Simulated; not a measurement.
Structure of liquid or glassy (it is in mid-quench) germanium selenide (Ge$_{27}$Se$_{27}$) (periodic cell): The frame is taken from the quench, at a set temperature of 942 K (mean kinetic temperature of the ramp that ends there 1023 K), run with the CHGNet potential and a short-range wall. The volume is set by the preparation, not predicted. It is a model cell: composition and starting density were chosen by hand, and all elements were melted together. Levels lie close to the Fermi energy in this frame, and no moments were tried. The stretch lasted under a few ps.

```yaml
crystal:
  lattice:
    - [11.44656, 0.00000, 0.00000]
    - [0.00000, 11.44656, 0.00000]
    - [0.00000, 0.00000, 11.44656]
  atoms:
    - { symbol: Ge, position: [0.17115, 0.33969, 0.19364] }
    - { symbol: Ge, position: [0.54422, 0.51399, 0.59213] }
    - { symbol: Ge, position: [0.33353, 0.98136, 0.52111] }
    - { symbol: Ge, position: [0.66421, 0.50225, 0.10789] }
    - { symbol: Ge, position: [0.66236, 0.07810, 0.78566] }
    - { symbol: Ge, position: [0.96751, 0.31616, 0.21359] }
    - { symbol: Ge, position: [0.84751, 0.91166, 0.56879] }
    - { symbol: Ge, position: [0.94173, 0.10597, 0.21996] }
    - { symbol: Ge, position: [0.53100, 0.99338, 0.24653] }
    - { symbol: Ge, position: [0.34424, 0.00624, 0.11817] }
    - { symbol: Ge, position: [0.40237, 0.10318, 0.80549] }
    - { symbol: Ge, position: [0.14685, 0.08253, 0.42590] }
    - { symbol: Ge, position: [0.84106, 0.56057, 0.70018] }
    - { symbol: Ge, position: [0.97395, 0.89332, 0.30073] }
    - { symbol: Ge, position: [0.38014, 0.62487, 0.15905] }
    - { symbol: Ge, position: [0.79266, 0.25109, 0.02246] }
    - { symbol: Ge, position: [0.89705, 0.28527, 0.73099] }
    - { symbol: Ge, position: [0.31233, 0.89282, 0.85056] }
    - { symbol: Ge, position: [0.87064, 0.82683, 0.01156] }
    - { symbol: Ge, position: [0.13599, 0.13565, 0.91192] }
    - { symbol: Ge, position: [0.59069, 0.28356, 0.59509] }
    - { symbol: Ge, position: [0.18530, 0.56124, 0.31319] }
    - { symbol: Ge, position: [0.59571, 0.71724, 0.40752] }
    - { symbol: Ge, position: [0.71807, 0.93703, 0.38120] }
    - { symbol: Ge, position: [0.58069, 0.66778, 0.75821] }
    - { symbol: Ge, position: [0.24305, 0.59693, 0.69101] }
    - { symbol: Ge, position: [0.08212, 0.54721, 0.51294] }
    - { symbol: Se, position: [0.10675, 0.51959, 0.08630] }
    - { symbol: Se, position: [0.16030, 0.80743, 0.28828] }
    - { symbol: Se, position: [0.90849, 0.38123, 0.92599] }
    - { symbol: Se, position: [0.89874, 0.06628, 0.80869] }
    - { symbol: Se, position: [0.48945, 0.49269, 0.02217] }
    - { symbol: Se, position: [0.93402, 0.37972, 0.51155] }
    - { symbol: Se, position: [0.65290, 0.26171, 0.84460] }
    - { symbol: Se, position: [0.39368, 0.52153, 0.34900] }
    - { symbol: Se, position: [0.71738, 0.60753, 0.89101] }
    - { symbol: Se, position: [0.41167, 0.35643, 0.71457] }
    - { symbol: Se, position: [0.30001, 0.22106, 0.05918] }
    - { symbol: Se, position: [0.44055, 0.70786, 0.54797] }
    - { symbol: Se, position: [0.17322, 0.83216, 0.57343] }
    - { symbol: Se, position: [0.28548, 0.65974, 0.88213] }
    - { symbol: Se, position: [0.50025, 0.97012, 0.94566] }
    - { symbol: Se, position: [0.72555, 0.97020, 0.16633] }
    - { symbol: Se, position: [0.53324, 0.75565, 0.20055] }
    - { symbol: Se, position: [0.93551, 0.12007, 0.43790] }
    - { symbol: Se, position: [0.18240, 0.10585, 0.69848] }
    - { symbol: Se, position: [0.58180, 0.08591, 0.44696] }
    - { symbol: Se, position: [0.20366, 0.26740, 0.42107] }
    - { symbol: Se, position: [0.01860, 0.64662, 0.74193] }
    - { symbol: Se, position: [0.65865, 0.30751, 0.20012] }
    - { symbol: Se, position: [0.70952, 0.84147, 0.70450] }
    - { symbol: Se, position: [0.90632, 0.73090, 0.45926] }
    - { symbol: Se, position: [0.89965, 0.65183, 0.11848] }
    - { symbol: Se, position: [0.15308, 0.94589, 0.99577] }
```

Method: PBE, scalar-relativistic without spin-orbit coupling, PAW (unnamed code default set, large-core Se) (plane waves to 420 eV). Sampling: one k-point at (1/4, 1/4, 1/4); Fermi-Dirac width 0.1 eV; no spin polarisation. One k-point is coarse where levels lie close to the Fermi energy, as here: forces can move by some tenths of an eV/Å on a denser mesh.

### Question
What static pressure (without the ions' kinetic part) does the frame have on this sampling and cutoff?

### Answer
2.06 GPa

### Question
What forces act on the atoms?

### Answer

```json
[
 {"atom": "Ge1", "Fx": "1.33", "Fy": "-0.45", "Fz": "0.08"},
 {"atom": "Ge2", "Fx": "0.04", "Fy": "-0.20", "Fz": "0.46"},
 {"atom": "Ge3", "Fx": "-1.03", "Fy": "-0.41", "Fz": "0.91"},
 {"atom": "Ge4", "Fx": "1.87", "Fy": "0.28", "Fz": "1.17"},
 {"atom": "Ge5", "Fx": "0.45", "Fy": "-2.57", "Fz": "-1.10"},
 {"atom": "Ge6", "Fx": "-1.49", "Fy": "0.88", "Fz": "0.22"},
 {"atom": "Ge7", "Fx": "1.00", "Fy": "-0.01", "Fz": "-0.09"},
 {"atom": "Ge8", "Fx": "-0.21", "Fy": "-0.82", "Fz": "-0.58"},
 {"atom": "Ge9", "Fx": "-0.69", "Fy": "0.13", "Fz": "0.16"},
 {"atom": "Ge10", "Fx": "-0.62", "Fy": "0.15", "Fz": "-0.30"},
 {"atom": "Ge11", "Fx": "-0.07", "Fy": "1.38", "Fz": "-1.33"},
 {"atom": "Ge12", "Fx": "0.11", "Fy": "-1.43", "Fz": "-0.17"},
 {"atom": "Ge13", "Fx": "-0.97", "Fy": "-0.47", "Fz": "-0.36"},
 {"atom": "Ge14", "Fx": "-0.27", "Fy": "-1.20", "Fz": "0.12"},
 {"atom": "Ge15", "Fx": "-0.85", "Fy": "-0.75", "Fz": "-0.58"},
 {"atom": "Ge16", "Fx": "-0.87", "Fy": "-1.88", "Fz": "1.13"},
 {"atom": "Ge17", "Fx": "-0.56", "Fy": "-0.78", "Fz": "0.20"},
 {"atom": "Ge18", "Fx": "-0.90", "Fy": "-1.39", "Fz": "-0.79"},
 {"atom": "Ge19", "Fx": "-0.08", "Fy": "-0.56", "Fz": "0.02"},
 {"atom": "Ge20", "Fx": "-0.59", "Fy": "0.99", "Fz": "-0.26"},
 {"atom": "Ge21", "Fx": "-0.34", "Fy": "0.12", "Fz": "0.40"},
 {"atom": "Ge22", "Fx": "-0.15", "Fy": "0.65", "Fz": "-0.65"},
 {"atom": "Ge23", "Fx": "1.11", "Fy": "0.03", "Fz": "-0.48"},
 {"atom": "Ge24", "Fx": "0.12", "Fy": "-0.84", "Fz": "0.75"},
 {"atom": "Ge25", "Fx": "-0.91", "Fy": "0.33", "Fz": "-0.85"},
 {"atom": "Ge26", "Fx": "-0.05", "Fy": "0.33", "Fz": "-0.85"},
 {"atom": "Ge27", "Fx": "-1.11", "Fy": "0.14", "Fz": "0.54"},
 {"atom": "Se28", "Fx": "0.28", "Fy": "-0.03", "Fz": "0.72"},
 {"atom": "Se29", "Fx": "0.97", "Fy": "-0.29", "Fz": "-0.06"},
 {"atom": "Se30", "Fx": "1.66", "Fy": "2.04", "Fz": "-0.26"},
 {"atom": "Se31", "Fx": "-0.46", "Fy": "0.20", "Fz": "-0.25"},
 {"atom": "Se32", "Fx": "-2.45", "Fy": "-0.02", "Fz": "-0.92"},
 {"atom": "Se33", "Fx": "0.33", "Fy": "0.77", "Fz": "-0.09"},
 {"atom": "Se34", "Fx": "-0.39", "Fy": "2.81", "Fz": "0.91"},
 {"atom": "Se35", "Fx": "-0.13", "Fy": "-0.54", "Fz": "-0.10"},
 {"atom": "Se36", "Fx": "1.44", "Fy": "-0.22", "Fz": "1.18"},
 {"atom": "Se37", "Fx": "0.49", "Fy": "0.41", "Fz": "-1.03"},
 {"atom": "Se38", "Fx": "0.53", "Fy": "-0.09", "Fz": "-0.30"},
 {"atom": "Se39", "Fx": "-1.14", "Fy": "0.71", "Fz": "0.28"},
 {"atom": "Se40", "Fx": "0.55", "Fy": "-0.28", "Fz": "0.15"},
 {"atom": "Se41", "Fx": "0.66", "Fy": "0.92", "Fz": "0.41"},
 {"atom": "Se42", "Fx": "0.49", "Fy": "-0.65", "Fz": "1.60"},
 {"atom": "Se43", "Fx": "1.29", "Fy": "0.52", "Fz": "-0.27"},
 {"atom": "Se44", "Fx": "0.61", "Fy": "1.09", "Fz": "0.06"},
 {"atom": "Se45", "Fx": "-0.66", "Fy": "-0.13", "Fz": "0.13"},
 {"atom": "Se46", "Fx": "0.52", "Fy": "0.09", "Fz": "-0.21"},
 {"atom": "Se47", "Fx": "-0.32", "Fy": "0.38", "Fz": "-0.02"},
 {"atom": "Se48", "Fx": "1.28", "Fy": "2.03", "Fz": "-0.45"},
 {"atom": "Se49", "Fx": "0.63", "Fy": "0.30", "Fz": "0.41"},
 {"atom": "Se50", "Fx": "0.48", "Fy": "0.23", "Fz": "-0.49"},
 {"atom": "Se51", "Fx": "-0.91", "Fy": "-0.90", "Fz": "0.51"},
 {"atom": "Se52", "Fx": "0.17", "Fy": "-0.19", "Fz": "-0.30"},
 {"atom": "Se53", "Fx": "-0.06", "Fy": "0.51", "Fz": "0.25"},
 {"atom": "Se54", "Fx": "-0.15", "Fy": "-1.34", "Fz": "0.40"}
]
```
(forces in eV/Å)
